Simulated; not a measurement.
Start of a relaxation of (Zn,Cd)Se alloy cell Cd3Zn5Se8 (zinc blende start), prepared with a machine-learned potential:

```xyz
16
Lattice="0.0051 5.9211 5.9214 5.9228 0.0043 5.9222 5.9229 5.9220 0.0042" Properties=species:S:1:pos:R:3 pbc="T T T"
Cd     0.0170     0.0245    -0.0074
Zn     2.9417     2.9346    -0.0207
Zn     2.9622    -0.0021     2.9544
Cd     5.9668     2.9719     3.0093
Zn    -0.0026     2.9525     2.9420
Cd     2.9555     5.9431     2.9947
Zn     2.9616     2.9653     5.9327
Zn     5.9147     5.9237     5.9207
Se     1.5453     1.5341     1.5470
Se     4.3560     4.3436     1.4015
Se     4.2857     1.4887     4.4380
Se     7.4772     4.5309     4.5174
Se     1.4691     4.2823     4.4322
Se     4.5187     7.4642     4.5001
Se     4.4491     4.4482     7.4062
Se     7.3958     7.4034     7.2599
```

These are PBE (plane waves to 420 eV, PAW) values and carry that method's errors. Spin–orbit coupling is left out. Its k-point mesh 4×4×4, Fermi–Dirac width 0.01 eV.

Held fixed: nothing of the cell; free forces relaxed under 0.03 eV/Å.

### Question
What does it relax into, and how much energy is released?

### Answer
The energy falls by 0.019 eV, and the end has space group Cm.

```xyz
16
Lattice="0.0157 5.9166 5.9173 5.9169 0.0158 5.9172 5.9171 5.9168 0.0155" Properties=species:S:1:pos:R:3 pbc="T T T"
Cd     0.0170     0.0191     0.0004
Zn     2.9515     2.9510     0.0026
Zn     2.9563     0.0002     2.9514
Cd     5.9368     2.9669     2.9872
Zn    -0.0004     2.9571     2.9515
Cd     2.9651     5.9350     2.9869
Zn     2.9642     2.9646     5.9175
Zn     5.9156     5.9173     5.9244
Se     1.5441     1.5448     1.5430
Se     4.3663     4.3663     1.4177
Se     4.3000     1.4847     4.4352
Se     7.4623     4.5092     4.5134
Se     1.4828     4.3003     4.4364
Se     4.5078     7.4618     4.5124
Se     4.4381     4.4388     7.3907
Se     7.4003     7.4005     7.2688
```
